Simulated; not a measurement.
Cell and atoms of amorphous Si88H11 on silicon (111): Atoms 1 to 96 are the crystal's; the lateral cell is the crystal's, and c was relaxed.

```yaml
crystal:
  lattice:
    - [11.60362, 0.00000, 0.00000]
    - [0.00000, 13.39871, 0.00000]
    - [0.00000, 0.00000, 25.29616]
  atoms:
    - { symbol: Si, position: [0.16231, 0.08797, 0.01434] }
    - { symbol: Si, position: [0.00684, 0.34070, 0.00944] }
    - { symbol: Si, position: [0.16238, 0.59009, 0.01309] }
    - { symbol: Si, position: [0.99848, 0.83281, 0.01851] }
    - { symbol: Si, position: [0.50154, 0.08299, 0.00993] }
    - { symbol: Si, position: [0.33578, 0.33495, 0.00658] }
    - { symbol: Si, position: [0.49420, 0.59835, 0.01385] }
    - { symbol: Si, position: [0.33758, 0.84056, 0.02866] }
    - { symbol: Si, position: [0.83208, 0.09477, 0.01054] }
    - { symbol: Si, position: [0.67315, 0.33702, 0.00677] }
    - { symbol: Si, position: [0.82671, 0.59000, 0.01462] }
    - { symbol: Si, position: [0.67229, 0.84427, 0.02414] }
    - { symbol: Si, position: [0.99427, 0.00444, 0.04366] }
    - { symbol: Si, position: [0.16902, 0.25636, 0.04333] }
    - { symbol: Si, position: [0.99569, 0.50640, 0.04277] }
    - { symbol: Si, position: [0.16784, 0.75291, 0.04768] }
    - { symbol: Si, position: [0.33136, 0.01070, 0.04719] }
    - { symbol: Si, position: [0.50394, 0.25330, 0.03780] }
    - { symbol: Si, position: [0.32969, 0.50432, 0.03987] }
    - { symbol: Si, position: [0.50455, 0.75695, 0.05521] }
    - { symbol: Si, position: [0.66834, 0.01223, 0.04762] }
    - { symbol: Si, position: [0.83802, 0.25977, 0.04380] }
    - { symbol: Si, position: [0.65995, 0.50433, 0.04049] }
    - { symbol: Si, position: [0.83359, 0.75203, 0.05261] }
    - { symbol: Si, position: [0.99317, 0.00639, 0.13761] }
    - { symbol: Si, position: [0.16399, 0.25826, 0.13683] }
    - { symbol: Si, position: [0.99454, 0.50757, 0.13669] }
    - { symbol: Si, position: [0.16466, 0.75416, 0.14117] }
    - { symbol: Si, position: [0.32783, 0.00989, 0.13985] }
    - { symbol: Si, position: [0.49788, 0.25599, 0.13381] }
    - { symbol: Si, position: [0.32741, 0.50567, 0.13494] }
    - { symbol: Si, position: [0.50141, 0.75538, 0.14658] }
    - { symbol: Si, position: [0.66243, 0.01023, 0.14038] }
    - { symbol: Si, position: [0.83196, 0.25890, 0.13755] }
    - { symbol: Si, position: [0.66025, 0.50392, 0.13543] }
    - { symbol: Si, position: [0.83104, 0.75260, 0.14488] }
    - { symbol: Si, position: [0.99729, 0.17431, 0.16754] }
    - { symbol: Si, position: [0.15960, 0.42482, 0.16815] }
    - { symbol: Si, position: [0.99910, 0.67057, 0.17349] }
    - { symbol: Si, position: [0.16068, 0.92314, 0.16866] }
    - { symbol: Si, position: [0.33044, 0.17667, 0.16828] }
    - { symbol: Si, position: [0.49292, 0.42286, 0.16669] }
    - { symbol: Si, position: [0.33152, 0.66967, 0.17206] }
    - { symbol: Si, position: [0.49441, 0.92605, 0.17032] }
    - { symbol: Si, position: [0.66352, 0.17673, 0.16925] }
    - { symbol: Si, position: [0.82881, 0.42486, 0.16901] }
    - { symbol: Si, position: [0.66486, 0.66613, 0.17343] }
    - { symbol: Si, position: [0.82728, 0.92294, 0.17010] }
    - { symbol: Si, position: [0.99414, 0.17487, 0.26060] }
    - { symbol: Si, position: [0.15395, 0.42576, 0.26216] }
    - { symbol: Si, position: [0.99657, 0.67186, 0.26729] }
    - { symbol: Si, position: [0.15810, 0.92274, 0.26221] }
    - { symbol: Si, position: [0.32549, 0.17658, 0.26138] }
    - { symbol: Si, position: [0.48874, 0.42599, 0.26094] }
    - { symbol: Si, position: [0.32928, 0.66990, 0.26663] }
    - { symbol: Si, position: [0.48914, 0.92554, 0.26291] }
    - { symbol: Si, position: [0.65926, 0.17595, 0.26287] }
    - { symbol: Si, position: [0.82699, 0.42492, 0.26343] }
    - { symbol: Si, position: [0.66080, 0.66733, 0.26610] }
    - { symbol: Si, position: [0.82290, 0.92321, 0.26298] }
    - { symbol: Si, position: [0.15894, 0.09037, 0.29096] }
    - { symbol: Si, position: [0.99109, 0.33843, 0.29667] }
    - { symbol: Si, position: [0.16280, 0.58817, 0.29949] }
    - { symbol: Si, position: [0.99010, 0.84141, 0.29389] }
    - { symbol: Si, position: [0.49010, 0.09277, 0.29306] }
    - { symbol: Si, position: [0.32021, 0.34384, 0.29065] }
    - { symbol: Si, position: [0.49506, 0.58719, 0.30106] }
    - { symbol: Si, position: [0.32428, 0.83922, 0.29422] }
    - { symbol: Si, position: [0.82831, 0.09149, 0.29122] }
    - { symbol: Si, position: [0.65596, 0.34420, 0.29039] }
    - { symbol: Si, position: [0.82894, 0.58963, 0.29826] }
    - { symbol: Si, position: [0.65369, 0.83704, 0.29076] }
    - { symbol: Si, position: [0.15424, 0.08996, 0.38380] }
    - { symbol: Si, position: [0.98598, 0.33498, 0.39269] }
    - { symbol: Si, position: [0.16280, 0.58733, 0.39433] }
    - { symbol: Si, position: [0.98532, 0.84210, 0.38705] }
    - { symbol: Si, position: [0.48204, 0.09357, 0.38617] }
    - { symbol: Si, position: [0.31294, 0.34457, 0.38288] }
    - { symbol: Si, position: [0.49612, 0.58607, 0.39810] }
    - { symbol: Si, position: [0.31972, 0.83730, 0.38807] }
    - { symbol: Si, position: [0.82511, 0.08961, 0.38383] }
    - { symbol: Si, position: [0.65225, 0.34537, 0.38240] }
    - { symbol: Si, position: [0.82783, 0.59025, 0.39206] }
    - { symbol: Si, position: [0.64584, 0.83686, 0.38304] }
    - { symbol: Si, position: [0.99120, 0.00772, 0.41953] }
    - { symbol: Si, position: [0.15889, 0.25120, 0.42120] }
    - { symbol: Si, position: [0.99353, 0.50372, 0.42088] }
    - { symbol: Si, position: [0.15010, 0.75799, 0.41797] }
    - { symbol: Si, position: [0.31534, 0.00470, 0.41720] }
    - { symbol: Si, position: [0.48113, 0.26447, 0.40937] }
    - { symbol: Si, position: [0.32815, 0.50074, 0.42793] }
    - { symbol: Si, position: [0.48332, 0.75706, 0.42565] }
    - { symbol: Si, position: [0.65319, 0.00752, 0.40493] }
    - { symbol: Si, position: [0.80832, 0.25445, 0.41527] }
    - { symbol: Si, position: [0.66965, 0.50105, 0.42645] }
    - { symbol: Si, position: [0.81523, 0.76216, 0.41637] }
    - { symbol: Si, position: [0.97829, 0.11375, 0.70919] }
    - { symbol: Si, position: [0.32288, 0.90290, 0.68151] }
    - { symbol: Si, position: [0.64323, 0.74181, 0.56044] }
    - { symbol: Si, position: [0.99777, 0.17722, 0.88297] }
    - { symbol: Si, position: [0.24704, 0.20440, 0.50540] }
    - { symbol: Si, position: [0.40959, 0.84697, 0.94417] }
    - { symbol: Si, position: [0.62691, 0.79372, 0.82037] }
    - { symbol: Si, position: [0.74745, 0.35533, 0.64960] }
    - { symbol: Si, position: [0.94857, 0.93726, 0.72293] }
    - { symbol: Si, position: [0.94107, 0.84345, 0.92993] }
    - { symbol: Si, position: [0.91495, 0.48394, 0.79648] }
    - { symbol: Si, position: [0.56486, 0.33031, 0.60659] }
    - { symbol: Si, position: [0.24941, 0.08414, 0.79835] }
    - { symbol: Si, position: [0.09924, 0.92523, 0.89010] }
    - { symbol: Si, position: [0.02079, 0.34411, 0.91413] }
    - { symbol: Si, position: [0.31866, 0.48101, 0.67318] }
    - { symbol: Si, position: [0.73857, 0.54137, 0.76488] }
    - { symbol: Si, position: [0.53443, 0.94731, 0.83806] }
    - { symbol: Si, position: [0.36138, 0.45154, 0.52019] }
    - { symbol: Si, position: [0.53750, 0.48705, 0.56497] }
    - { symbol: Si, position: [0.93125, 0.75285, 0.61226] }
    - { symbol: Si, position: [0.46765, 0.11981, 0.67292] }
    - { symbol: Si, position: [0.45367, 0.72142, 0.78547] }
    - { symbol: Si, position: [0.06591, 0.16317, 0.79209] }
    - { symbol: Si, position: [0.99920, 0.01821, 0.51518] }
    - { symbol: Si, position: [0.15775, 0.31770, 0.77682] }
    - { symbol: Si, position: [0.82431, 0.58586, 0.92154] }
    - { symbol: Si, position: [0.09041, 0.90000, 0.79544] }
    - { symbol: Si, position: [0.30873, 0.70226, 0.57489] }
    - { symbol: Si, position: [0.55658, 0.06030, 0.59762] }
    - { symbol: Si, position: [0.33929, 0.30753, 0.91307] }
    - { symbol: Si, position: [0.67954, 0.70413, 0.89692] }
    - { symbol: Si, position: [0.30942, 0.03471, 0.50985] }
    - { symbol: Si, position: [0.34909, 0.66290, 0.86088] }
    - { symbol: Si, position: [0.74516, 0.26263, 0.50415] }
    - { symbol: Si, position: [0.77210, 0.64307, 0.61606] }
    - { symbol: Si, position: [0.78967, 0.90083, 0.79385] }
    - { symbol: Si, position: [0.19133, 0.38434, 0.86360] }
    - { symbol: Si, position: [0.91629, 0.87536, 0.55109] }
    - { symbol: Si, position: [0.82244, 0.10405, 0.53173] }
    - { symbol: Si, position: [0.18811, 0.54217, 0.73488] }
    - { symbol: Si, position: [0.83554, 0.47959, 0.59096] }
    - { symbol: Si, position: [0.11794, 0.70332, 0.74233] }
    - { symbol: Si, position: [0.56875, 0.20694, 0.54125] }
    - { symbol: Si, position: [0.50478, 0.54600, 0.65563] }
    - { symbol: Si, position: [0.73958, 0.67573, 0.70695] }
    - { symbol: Si, position: [0.03422, 0.42107, 0.72619] }
    - { symbol: Si, position: [0.03662, 0.52480, 0.59215] }
    - { symbol: Si, position: [0.81197, 0.13348, 0.91727] }
    - { symbol: Si, position: [0.62826, 0.43858, 0.71089] }
    - { symbol: Si, position: [0.32642, 0.13802, 0.88328] }
    - { symbol: Si, position: [0.68117, 0.98580, 0.49382] }
    - { symbol: Si, position: [0.52209, 0.88007, 0.69140] }
    - { symbol: Si, position: [0.28361, 0.80887, 0.75720] }
    - { symbol: Si, position: [0.73837, 0.85445, 0.93717] }
    - { symbol: Si, position: [0.95411, 0.79131, 0.84025] }
    - { symbol: Si, position: [0.76065, 0.06909, 0.61602] }
    - { symbol: Si, position: [0.46303, 0.01724, 0.92250] }
    - { symbol: Si, position: [0.33534, 0.33122, 0.72579] }
    - { symbol: Si, position: [0.39081, 0.26558, 0.64289] }
    - { symbol: Si, position: [0.20868, 0.54932, 0.83021] }
    - { symbol: Si, position: [0.49134, 0.68124, 0.93019] }
    - { symbol: Si, position: [0.46061, 0.77480, 0.52146] }
    - { symbol: Si, position: [0.28925, 0.06902, 0.70517] }
    - { symbol: Si, position: [0.52518, 0.31549, 0.75934] }
    - { symbol: Si, position: [0.15095, 0.08637, 0.92138] }
    - { symbol: Si, position: [0.76289, 0.82467, 0.50044] }
    - { symbol: Si, position: [0.05993, 0.81167, 0.67494] }
    - { symbol: Si, position: [0.85318, 0.42438, 0.88275] }
    - { symbol: Si, position: [0.14018, 0.12284, 0.64524] }
    - { symbol: Si, position: [0.21839, 0.43772, 0.59242] }
    - { symbol: Si, position: [0.02440, 0.63162, 0.81817] }
    - { symbol: Si, position: [0.49228, 0.95460, 0.52915] }
    - { symbol: Si, position: [0.21507, 0.25960, 0.59440] }
    - { symbol: Si, position: [0.82934, 0.91060, 0.64222] }
    - { symbol: Si, position: [0.61735, 0.16237, 0.73163] }
    - { symbol: Si, position: [0.42077, 0.28622, 0.49609] }
    - { symbol: Si, position: [0.72733, 0.98682, 0.87636] }
    - { symbol: Si, position: [0.20932, 0.84308, 0.61143] }
    - { symbol: Si, position: [0.54101, 0.70053, 0.70243] }
    - { symbol: Si, position: [0.63999, 0.88356, 0.61687] }
    - { symbol: Si, position: [0.61982, 0.98914, 0.75671] }
    - { symbol: Si, position: [0.32542, 0.92905, 0.82128] }
    - { symbol: Si, position: [0.16132, 0.99983, 0.57292] }
    - { symbol: Si, position: [0.26187, 0.81885, 0.88612] }
    - { symbol: Si, position: [0.71959, 0.29906, 0.91557] }
    - { symbol: Si, position: [0.71021, 0.44492, 0.51702] }
    - { symbol: Si, position: [0.79380, 0.19078, 0.68285] }
    - { symbol: H, position: [0.53440, 0.33806, 0.81728] }
    - { symbol: H, position: [0.04106, 0.58601, 0.64225] }
    - { symbol: H, position: [0.14714, 0.76863, 0.47707] }
    - { symbol: H, position: [0.93818, 0.63437, 0.90802] }
    - { symbol: H, position: [0.66766, 0.57718, 0.81115] }
    - { symbol: H, position: [0.81270, 0.76329, 0.72325] }
    - { symbol: H, position: [0.03746, 0.60278, 0.54922] }
    - { symbol: H, position: [0.61084, 0.29385, 0.88373] }
    - { symbol: H, position: [0.16005, 0.59719, 0.95354] }
    - { symbol: H, position: [0.99113, 0.50031, 0.48031] }
    - { symbol: H, position: [0.22603, 0.67428, 0.53100] }
```

The numbers are results of PBE, scalar-relativistic without spin-orbit coupling (plane waves to 420 eV, PAW), not measurements.

The film was packed at random, melted and quenched on the CHGNet potential while the crystal's atoms were held, annealed with the faces free, and all was then relaxed with DFT. The hot cell started wider than the set density and was brought back towards it in steps. It is the lowest in DFT energy of 8 quenches. It is a model cell: composition and starting density were chosen by hand. No dispersion term was used.

Neighbours within Si-Si 2.66 Å, Si-H 1.72 Å, H-H 0.90 Å count as bonded.

Question: Which bonds join crystal and film, and how many per nm² of interface (two interfaces a cell)?

Answer: Si-Si: 21 (6.8 per nm²), Si-H: 3 (1.0 per nm²).

Question: Give the coordination and bond lengths of the film's atoms.

Answer: 
| Item | Result |
|---|---|
| Mean coordination of Si | 3.99 (5 with 3, 79 with 4, 4 with 5) |
| Mean coordination of H | 1.00 (11 with 1) |
| Mean Si-Si bond | 2.396 Å (spread 0.057 Å) |
| Mean Si-H bond | 1.507 Å (spread 0.005 Å) |
| Bond angle at Si | mean 108.1°, spread 15.8° |
